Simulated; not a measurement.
CO on the 1x1 (100) surface of rock-salt TiC (cut with top plane C + Ti), one in a 1x1 cell, energies for each (9.4 Å²). Energies are against CO(g), without zero-point or thermal terms; each row is named by its start. No converged result for: 1 more start.

Host crystal: rock-salt TiC, a metal or without a clear band gap (PBE).

Method: PBE (plane waves to 420 eV, PAW).

Slab: 10 atoms, 6.6 Å thick at the start under the adsorbate (thin: gaps and levels are the slab's own); k 10x10x1, smearing 0.1 eV, dipole-corrected; 4 atoms held, the rest relaxed; each run with such symmetry as its start has; no spin, no spin-orbit, no U, no dispersion correction.

A negative adsorption energy means that the adsorbate is more stable on the surface than in its reference. Starts that drift may end in the same place. Heights count from the host atoms within 0.3 Å of the top one.

```
starting site             E_ads (eV)  height (Å)  nearest host atom (Å)  bonded to  Δ work function (eV)  lateral drift (Å)
------------------------  ----------  ----------  ---------------------  ---------  --------------------  -----------------
top C                          -0.68        1.35                 C 1.35          C                  1.75                0.0
top Ti                         -0.50        2.16                Ti 2.19         Ti                  0.66                0.0
bridge C-Ti (span 2.2 Å)       -0.50        2.16                Ti 2.19         Ti                  0.66                1.1
```
